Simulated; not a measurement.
```xyz
7
Lattice="2.7114 0.0000 0.0000 -1.3557 2.3481 0.0000 0.0000 0.0000 15.1861" Properties=species:S:1:pos:R:3 pbc="T T T"
Ru     0.0000     0.0000    -0.0369
Ru     0.0000     3.1308     2.1319
Ru     0.0000     1.5654     4.3389
Ru     0.0000     0.0000     6.5458
Ru     0.0000     3.1308     8.7147
Ru     0.0000     0.0000    10.8511
Ru     0.0000     3.1308    13.0128
```

These are PBE (plane waves to 420 eV, PAW) values and carry that method's errors. Spin–orbit coupling is left out; the runs are not spin-polarised. Its k-point mesh 27×27×7, Fermi–Dirac width 0.1 eV.

Which polytype is this, and how does it compare with the cubic form?

Ru 7H (hccchhh), stacking ACBACAC, hexagonality 57 %, space group P-3m1 (a stacking that need not occur in nature); -60 meV/atom against 3C, layer spacing over a = 0.8001 (ideal 0.8165).
